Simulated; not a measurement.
System: SrSnO3 (Pm-3m, No. 221, 5 atoms in the cell; start mp-546973; another space group than a measured phase of this formula). Method: LDA (PAW).

Settings: plane-wave cutoff 500 eV, 10×10×10 k mesh, gaussian smearing 0.02 eV, scalar-relativistic PAW data made under PBE.

Cell (relaxed at this level):

```cif
data_O3SnSr
_chemical_formula_sum 'Sr1 Sn1 O3'
_space_group_name_H-M_alt 'Pm-3m'
_space_group_IT_number 221
_space_group_name_Hall '-P 4 2 3'
_cell_length_a 4.01898
_cell_length_b 4.01898
_cell_length_c 4.01898
_cell_angle_alpha 90.000
_cell_angle_beta 90.000
_cell_angle_gamma 90.000
loop_
_atom_site_label
_atom_site_type_symbol
_atom_site_symmetry_multiplicity
_atom_site_Wyckoff_symbol
_atom_site_fract_x
_atom_site_fract_y
_atom_site_fract_z
_atom_site_occupancy
Sr1 Sr 1 b 0.50000 0.50000 0.50000 1
Sn1 Sn 1 a 0.00000 0.00000 0.00000 1
O1 O 3 d 0.00000 0.00000 0.50000 1
```

Q: Predict the band gap.

A: 
- band gap: 1.69 eV (on the SCF k mesh)

Note: the relaxation could not lower the start's symmetry, so the cell can be a saddle point above a distorted one.

Spin–orbit coupling is not included.

The computed numbers hold no vibrational or temperature effects.

Cost on a shared machine: about 30 core-seconds (a rough figure).

A start named mp-… is a Materials Project structure, which need not be a measured phase.
